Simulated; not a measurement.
Short convergence ladders for Al3Sc (P4mm, 4 atoms in the cell)

```
CELL_PARAMETERS angstrom
      4.08770     0.00000     0.00000
      0.00000     4.08770     0.00000
      0.00000     0.00000     4.08770
ATOMIC_POSITIONS crystal
  Sc 0.00000 0.00000 0.01223
  Al 0.00000 0.50000 0.50000
  Al 0.50000 0.00000 0.50000
  Al 0.50000 0.50000 0.00000
```

Base method: PBE (plane waves, PAW).

Base settings: basis.ecutwfc = 420 eV; kpoints.mp_grid.grid = 8 8 8; hamiltonian.xc = pbe; hamiltonian.pseudopotentials = {kind: paw} (the program's default PAW files); scf.occupations.method = fermi_dirac; scf.occupations.width = 0.1 eV.

The count of work is k-points × plane waves × bands × iterations; it is no time. 

**The k-point mesh at a smearing width of 0.02 eV**

In this ladder: scf.occupations.width = 0.02 eV.

Only quantities that move along the ladder and can be compared are tabulated.

| kpoints.mp_grid.grid | free energy less the last step's (meV/atom) | pressure (GPa) | largest difference of a force vector from the last step's (eV/Å) | count of work / last |
|---|---|---|---|---|
| 3 3 3 | 44.33 | 1.26 | 0.012 | 0.011 |
| 4 4 4 | 32.77 | 1.24 | 0.002 | 0.033 |
| 5 5 5 | -2.03 | 1.12 | 0.011 | 0.033 |
| 6 6 6 | 3.67 | 1.11 | 0.005 | 0.073 |
| 7 7 7 | 0.05 | 1.19 | 0.002 | 0.073 |
| 9 9 9 | 2.47 | 1.23 | 0.002 | 0.14 |
| 11 11 11 | -0.63 | 1.20 | 0.000 | 0.23 |
| 16 16 16 | -0.23 | 1.21 | 0.001 | 0.74 |
| 19 19 19 | 0.00 | 1.21 | 0.000 | 1.0 |

Coarsest kpoints.mp_grid.grid that holds the free energy within 5 meV/atom of the last step, with all finer ones: 5 5 5, at 0.033 of the last step's count of work; the step before is off by 33 meV/atom.

Coarsest kpoints.mp_grid.grid that holds the forces within 0.01 eV/Å of the last step, with all finer ones: 6 6 6, at 0.073 of the last step's count of work; the step before is off by 0.011 eV/Å.

**The width of Fermi-Dirac smearing**

In this ladder: kpoints.mp_grid.grid = 13 13 13.

Narrow widths need finer meshes than wide ones, so the last steps can hold mesh noise.

Only quantities that move along the ladder and can be compared are tabulated; pressure and forces are left out, as mesh noise rules them at narrow widths.

```tsv
scf.occupations.width	free energy less the last step's (meV/atom)	energy extrapolated to zero width less the last step's (meV/atom)
1 eV	-754.03	61.34
0.5 eV	-160.48	19.74
0.3 eV	-51.01	4.28
0.2 eV	-20.79	0.98
0.1 eV	-4.03	0.06
0.05 eV	0.00	0.00
```

Widest scf.occupations.width that holds the energy extrapolated to zero width within 2 meV/atom of the last step, with all finer ones: 0.2 eV; the step before is off by 4.3 meV/atom.

Widest scf.occupations.width that holds the free energy within 5 meV/atom: not settled: the last two steps still differ by 4.0 meV/atom, over half the tolerance, so the ladder does not show it.

The extrapolation to zero width removes most of the smearing's effect on the energy.

**The width of cold smearing**

In this ladder: kpoints.mp_grid.grid = 13 13 13; scf.occupations.method = cold.

Narrow widths need finer meshes than wide ones, so the last steps can hold mesh noise.

Only quantities that move along the ladder and can be compared are tabulated; pressure and forces are left out, as mesh noise rules them at narrow widths.

| scf.occupations.width | free energy less the last step's (meV/atom) |
|---|---|
| 1 eV | 9.49 |
| 0.5 eV | 0.40 |
| 0.3 eV | 0.36 |
| 0.2 eV | 0.33 |
| 0.1 eV | 0.19 |
| 0.05 eV | 0.00 |

Widest scf.occupations.width that holds the free energy within 2 meV/atom of the last step, with all finer ones: 0.5 eV; the step before is off by 9.5 meV/atom.

On the base run: the starting cell has typed, rounded lattice constants, without a prior relaxation at this level. Its lattice was rescaled by up to half a per cent. One atom was moved a little off its site on purpose. The program's pressure includes its estimate of the finite-basis (Pulay) stress.

Left out of this page: 4 runs of the series outside the window shown, repeating another row's setting, or not comparable.

Keys are those of the program.
